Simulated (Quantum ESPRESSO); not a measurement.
## Quantum ESPRESSO on Yb (Fm-3m, 1 atom in the cell)

No slip was planted in this input, yet its SCF did not converge at the first settings. Method: DFT, revPBE, plane waves, SSSP 1.1.2 efficiency (PBE) pseudopotentials.

Input:

```fortran
&CONTROL
  calculation = 'scf'
  prefix = 'yb'
  outdir = './tmp'
  pseudo_dir = './'
  tprnfor = .true.
  tstress = .true.
/
&SYSTEM
  ibrav = 0
  nat = 1
  ntyp = 1
  ecutwfc = 50
  ecutrho = 400
  occupations = 'smearing'
  smearing = 'mp'
  degauss = 0.0073499
  input_dft = 'revpbe'
/
&ELECTRONS
  conv_thr = 1.0e-11
/
ATOMIC_SPECIES
Yb   173.0540  Yb.GGA-PBE-paw-v1.0.UPF
ATOMIC_POSITIONS {crystal}
Yb    0.0000000000    0.0000000000    0.0000000000
K_POINTS {automatic}
7 7 7  0 0 0
CELL_PARAMETERS {angstrom}
   0.0000000000     2.6766720000     2.6766720000
   2.6766720000     0.0000000000     2.6766720000
   2.6766720000     2.6766720000     0.0000000000
```

Output (repeated stretches shortened):

```
     Self-consistent Calculation

     iteration #  1     ecut=    50.00 Ry     beta= 0.70

     total energy              =   -1011.33525532 Ry
     estimated scf accuracy    <       0.33360307 Ry

     iteration #  2     ecut=    50.00 Ry     beta= 0.70

     total energy              =   -1006.70397280 Ry
     estimated scf accuracy    <      46.95453683 Ry

     iteration #  3     ecut=    50.00 Ry     beta= 0.70

     total energy              =   -1011.77001160 Ry
     estimated scf accuracy    <       0.19495467 Ry

   [... 95 blocks of this kind left out ...]

     iteration # 99     ecut=    50.00 Ry     beta= 0.70

     WARNING: integrated charge=    24.00409863, expected=    24.00000000

     total energy              =   -1011.74175201 Ry
     estimated scf accuracy    <       0.00007502 Ry

     iteration #100     ecut=    50.00 Ry     beta= 0.70

     WARNING: integrated charge=    24.00172450, expected=    24.00000000

     total energy              =   -1011.74259390 Ry
     estimated scf accuracy    <       0.00002853 Ry
     End of self-consistent calculation

     convergence NOT achieved after 100 iterations: stopping

   JOB DONE.
```

Which changes of the SCF settings fix it?

Several do. Convergence came with any one of these alone: mixing_beta: default → 0.8; mixing_beta: default → 0.4; diago_david_ndim: default → 3; smearing: mp → fd together with degauss: 0.0073499 Ry → 0.0147 Ry (the two weren't tried separately).

| change | ending | iterations | energy (eV/atom) | net moment (μB/atom) |
|---|---|---|---|---|
| mixing_ndim: default → 20 | not converged | 100 | – | – |
| mixing_beta: default → 0.8 | converged | 88 | -13765.4590 | – |
| mixing_beta: default → 0.4 | converged | 100 | -13765.4593 | – |
| diago_david_ndim: default → 3 | converged | 36 | -13765.4590 | – |
| smearing: mp → fd; degauss: 0.0073499 Ry → 0.0147 Ry | converged | 30 | -13765.6590 | – |

The energies are free energies, which include the smearing term. The lower value with Fermi–Dirac smearing comes from its different, wider smearing and doesn't show a more stable state.

The starting cell comes from a database of computed structures (which also holds hypothetical and non-ambient phases and stackings), without a prior relaxation at this level. Its lattice was rescaled by a random factor within 2.5 % of one.
